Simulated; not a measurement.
Base system: MoSi2 (space group I4/mmm, No. 139; a = 3.1904 Å, c = 7.8211 Å).

The values are results of an electronic-structure code, PBEsol, PAW, cutoff 420 eV, without spin-orbit coupling, earlier PAW set, not measurements.

One change was made to it. Results:

The density decreases by 3.032 g/cm³, from 6.35 g/cm³ to 3.31 g/cm³; the shortest interatomic distance increases by 9.2 pm, from 258.0 pm to 267.2 pm.

Problem. Name the change that was made.
A. Mo → C
B. Mo → S
C. Si → P

Solution. B, Mo → S. For comparison, the density in the other runs: Si → P gives 6.57 g/cm³; Mo → C gives 3.62 g/cm³.

Whether these cells are dynamically stable was not tested. As relaxed here, Si2S, MoP2 and Si2C are hypothetical phases, not in the database extracts checked. All final runs are without spin polarisation. Si2C changed shape or symmetry markedly on relaxing and may have left the parent's structure type. MoP2 has a high density of states at the Fermi level and may be magnetic at this level.
